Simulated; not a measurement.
OH on the 1x1 (110) surface of bcc W, one in a 2x2 cell, started at the site 'hollow W-W-W'

These are r2SCAN, at the PBE geometry (plane waves to 500 eV, PAW) values and carry that method's errors.

Slab: 18 atoms, 6.6 Å thick at the start under the adsorbate (thin: gaps and levels are the slab's own); k 6x6x1, smearing 0.1 eV, dipole-corrected; single point; no symmetry held, on the structure that PBE left; no spin, no spin-orbit, no U, no dispersion correction. At the end it is bonded to 3 W. In PBE it is, or lies within 0.03 eV of, the lowest of the starts that converged; the order may differ at this level.

```
Property                                                                                                               Result
--------------------------------------------------------------------------------------  -------------------------------------
adsorption energy against H2O(g) − ½ H2(g) at the same level                                                         -1.28 eV
work function of the top face                                                                                         3.19 eV
change of the work function                                                                                          -1.70 eV
change of the step from the bottom to the top vacuum level, against the clean slab                                   -1.70 eV
height of the binding atom over the mean of the host atoms within 0.3 Å of the top one                               140.9 pm
nearest host atoms of the binding atom                                                  W at 2.13 Å, W at 2.27 Å, W at 2.27 Å
cost                                                                                    about 7 core-minutes (a rough figure)
```

A negative adsorption energy means that the adsorbate is more stable on the surface than in its reference.
